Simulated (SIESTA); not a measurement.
Worked example: self-consistent single point of ZrC (I4mm, 2 atoms in the cell) in SIESTA.

Level of theory: GGA PBE, numerical atomic orbitals TZP, PseudoDojo PBE standard norm-conserving potentials (rewritten from UPF to PSML) run with SIESTA.

```yaml
crystal:
  lattice:
    - [0.00000, 2.35705, 2.35705]
    - [2.35705, 0.00000, 2.35705]
    - [2.35705, 2.35705, 0.00000]
  atoms:
    - { symbol: Zr, position: [0.01061, 0.01061, 0.98939] }
    - { symbol: C, position: [0.50000, 0.50000, 0.50000] }
```

Reference input (self-consistent single point, DFT, GGA PBE, numerical atomic orbitals TZP, PseudoDojo PBE standard norm-conserving potentials (rewritten from UPF to PSML)): XC.functional = GGA; XC.authors = PBE; potentials = PseudoDojo PBE standard; PAO.BasisSize = TZP; PAO.EnergyShift = 0.01 Ry; MeshCutoff = 300 Ry; kgrid.MonkhorstPack = 6 6 6; OccupationFunction = FD; ElectronicTemperature = 0.1 eV; MaxSCFIterations = 150; SCF.Mixer.Method = Pulay; SCF.Mixer.Weight = 0.25. This run's input differs from it in these lines:

```diff
@@ -28,5 +28,5 @@
 %block kgrid.MonkhorstPack
-    6   0   0  0.0
-    0   6   0  0.0
-    0   0   6  0.0
+   13   0   0  0.0
+    0  13   0  0.0
+    0   0  13  0.0
 %endblock kgrid.MonkhorstPack
```

The program printed (abridged):

```
        iscf     Eharris(eV)        E_KS(eV)     FreeEng(eV)     dDmax    Ef(eV) dHmax(eV)
   scf:    1    -1522.050056    -1537.930441    -1537.934377  1.645889 -6.835604  7.915692
   scf:    2    -1544.123993    -1542.307899    -1542.317550  0.200521 -6.041761  1.674276
   scf:    3    -1542.418175    -1542.383122    -1542.393256  0.037629 -6.028360  0.663657
   scf:    4    -1542.406720    -1542.396648    -1542.406737  0.035768 -6.141779  0.057746
   scf:    5    -1542.396786    -1542.396738    -1542.406829  0.003652 -6.152070  0.011014
   scf:    6    -1542.396755    -1542.396747    -1542.406837  0.001245 -6.151001  0.001685
   scf:    7    -1542.396744    -1542.396746    -1542.406837  0.000070 -6.150612  0.001584
   scf:    8    -1542.396749    -1542.396747    -1542.406837  0.000064 -6.150890  0.001054
   scf:    9    -1542.396746    -1542.396747    -1542.406837  0.000030 -6.150760  0.000072
   scf:   10    -1542.396747    -1542.396747    -1542.406837  0.000008 -6.150745  0.000120
SCF Convergence by DM+H criterion
max |DM_out - DM_in|         :     0.0000082627
max |H_out - H_in|      (eV) :     0.0001201481
SCF cycle converged after 10 iterations

Using DM_out to compute the final energy and forces

siesta: E_KS(eV) =            -1542.3967

siesta: E_KS - E_eggbox =     -1542.3967

siesta: Atomic forces (eV/Ang):
     1    0.000008    0.000008   -0.360861
     2   -0.000009   -0.000009    0.355657
   Tot   -0.000000   -0.000000   -0.005203
   Max    0.360861
   Res    0.206846    sqrt( Sum f_i^2 / 3N )
   Max    0.360861    constrained

Stress tensor Voigt[x,y,z,yz,xz,xy] (kbar):       17.75       17.75       12.42       -0.01       -0.01       -0.01
(Free)E + p*V (eV/cell)    -1542.6680
Target enthalpy (eV/cell)    -1542.4068

siesta: Program's energy decomposition (eV):
siesta: FreeEng =     -1542.406837

   [... lines left out ...]
siesta: Cell volume =         26.190053 Ang**3
siesta:         -15.97766199        -32.83099526  kBar
   [... lines left out ...]
               3Pdx2-y2
   2  4.643   1.078  -0.239   0.600   0.599   0.602   0.599  -0.254  -0.254
             -0.254   0.684   0.682   0.684   0.019   0.019   0.031   0.019

              0.031

mulliken: Qtot =       16.000

Mulliken Atomic Populations:
Atom #   charge [q] valence [e]  Species
     1     0.643465   11.356535  Zr
     2    -0.643465    4.643465  C
 Total     0.000000
```

The run converged in 10 iterations. Against the reference run the free energy falls by 4.0 meV/atom, the pressure hardly changes (-1.57 to -1.60 GPa) and the largest force goes from 0.325 to 0.361 eV/Å.

The starting cell has typed, rounded lattice constants, without a prior relaxation at this level. Its lattice was rescaled by up to half a per cent. One atom was moved a little off its site on purpose. Values carry the incompleteness of an atom-centred basis.

Cost on one core of a shared machine: roughly 3 min.
